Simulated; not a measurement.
The reference is SnO2 in the rutile structure (space group P4_2/mnm, No. 136).

```yaml
crystal:
  lattice:
    - [4.82757, 0.00000, 0.00000]
    - [0.00000, 4.82757, 0.00000]
    - [0.00000, 0.00000, 3.23813]
  atoms:
    - { symbol: Sn, position: [0.00000, 0.00000, 0.00000] }
    - { symbol: Sn, position: [0.50000, 0.50000, 0.50000] }
    - { symbol: O, position: [0.30658, 0.30658, 0.00000] }
    - { symbol: O, position: [0.80658, 0.19342, 0.50000] }
    - { symbol: O, position: [0.19342, 0.80658, 0.50000] }
    - { symbol: O, position: [0.69342, 0.69342, 0.00000] }
```

Cartesian axes are those of the cell as printed.

Method: PBE, PAW, cutoff 420 eV, no spin-orbit coupling.

For the base:

```
Property                              Result
---------------------  ---------------------
Valence-band top at Γ  0.00, -0.74, -0.74 eV
Pressure                            0.00 GPa
```

Perturbation: the cell is stretched by 3.00 % along x with no lateral relaxation; the atoms relax in the strained cell.

Task: Estimate the effect on the valence-band top at Γ and pressure.

Result: The valence-band top at Γ (three highest levels, from the VBM) becomes 0.00, -0.65, -0.77 eV (base: 0.00, -0.74, -0.74 eV); the pressure (mean of the normal stresses, compression positive) goes from zero to -4.32 GPa.

The levels and masses belong to the bands next to the band gap. Whether these cells are dynamically stable was not tested.
